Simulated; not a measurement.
The reference is AgCl in the rock salt structure (space group Fm-3m, No. 225; a = 5.447 Å). Axes: x, y, z lie along the cube axes.

Method: PBEsol, PAW, cutoff 420 eV, no spin-orbit coupling.

For the base:

```
Item                    Value
-------------  --------------
Electron mass  0.25 mₑ (at Γ)
Band gap              0.72 eV
```

Perturbation: the cell is compressed by 2.50 % along z with no lateral relaxation, atoms relaxed at fixed cell.

Problem. What happens to the electron mass?

Solution. The electron mass goes from 0.25 mₑ (at Γ) to 0.24 mₑ along z, 0.26 mₑ across (at Γ).

Problem. How does this affect the band gap?

Solution. The band gap decreases by 0.078 eV to 0.65 eV.

The cells carry an imposed strain or load. Effective masses come from finite differences of ±0.01 Å⁻¹. No phonon test of stability was made.
